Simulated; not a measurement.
Take Cu$_{3}$N (space group Pm-3m, No. 221; a = 3.765 Å) as the base.

Structures relaxed with PBEsol (PAW, scalar-relativistic without spin-orbit coupling).

Base:

Simulated powder pattern, Mo Kα, λ = 0.71073 Å (kinematic, ideal powder, no thermal factors, no anomalous dispersion; the 14 strongest lines at most, above 2 %, up to 2θ = 40°):

| 2θ (°) | I/Imax (%) | hkl |
|---|---|---|
| 10.83 | 58 | (100) |
| 15.34 | 21 | (110) |
| 18.82 | 100 | (111) |
| 21.76 | 62 | (200) |
| 24.37 | 24 | (210) |
| 26.74 | 9.3 | (211) |
| 30.97 | 39 | (220) |
| 32.90 | 10 | (221) |
| 34.73 | 3.8 | (310) |
| 36.49 | 35 | (311) |
| 38.17 | 12 | (222) |
| 39.79 | 4.0 | (320) |

After one change:

Simulated powder pattern, Mo Kα, λ = 0.71073 Å (kinematic, ideal powder, no thermal factors, no anomalous dispersion; the 14 strongest lines at most, above 2 %, up to 2θ = 40°):

```csv
2θ (°),I/Imax (%)
9.84,21
10.51,36
14.41,14
17.87,100
19.76,24
21.10,40
22.43,8.8
23.33,7.7
23.63,7.8
29.06,28
30.02,13
33.48,14
35.15,24
36.20,13
```

Which of these changes matches the shifts?
A) x(Zn) = 0.667, 8 atoms, P4/mmm
B) x(Zn) = 0.333, 4 atoms, P4/mmm
C) x(Zn) = 0.833, 8 atoms, I4/mmm
D) x(Zn) = 0.667, 8 atoms, P4_2/mmc

A, x(Zn) = 0.667, 8 atoms, P4/mmm. Its volume per atom is 15.60 Å³ against 13.34 Å³, and its space group is P4/mmm (No. 123).

These are small ordered cells, not random alloys; other orderings at the same x differ. No phonon test of stability was made. The final runs are not spin-polarised. An odd electron count without spin: ZnCu2N and Zn5CuN2. Zn2CuN and ZnCu2N have a high density of states at the Fermi level and may be magnetic at this level.
